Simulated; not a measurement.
Point defects in CoSi2

Take a 9-atom supercell of CoSi2 (space group Fm-3m, No. 225; a = 5.3121 Å; non-magnetic) at its relaxed geometry as the base.

One neutral defect a cell, atoms relaxed at fixed cell.

All numbers come from PBEsol (PAW, spin-orbit coupling left out).

| change | pressure | largest displacement of a host atom from its site in the perfect cell |
|---|---|---|
| perfect supercell | 0.0 GPa | – |
| Co interstitial (started 2.05 Å from the nearest host atom), start off the symmetric site | 7.2 GPa | 0.14 Å |
| Li interstitial (started 2.30 Å from the nearest host atom), symmetric start | 8.5 GPa | 0.13 Å |
| Co on a Si site (antisite), symmetric start | -1.2 GPa | 0.04 Å |
| Si on a Co site (antisite), symmetric start | 14.4 GPa | 0.17 Å |

The magnetic state is the one reached from the starting moments; the real material's order can differ, and small cells can't hold many antiferromagnetic ones. The cell is small, so the values are those of an ordered compound at a high defect concentration; dilute-limit values will differ. The Li interstitial and both antisites started on symmetric sites and kept their symmetry, so they may sit on saddles. The Co interstitial started off the symmetric site and relaxed to a more symmetric structure (from C2 to P-3m1). Starting moments died away, wholly or in part, for Co interstitial (started 2.05 Å from the nearest host atom), the base, Li interstitial (started 2.30 Å from the nearest host atom) and Si on a Co site (antisite); another magnetic solution may exist. Spin-polarised in the final run: Co interstitial (started 2.05 Å from the nearest host atom), Li interstitial (started 2.30 Å from the nearest host atom), Co on a Si site (antisite) and Si on a Co site (antisite); the other runs are not. An odd electron count without spin: CoSi2.
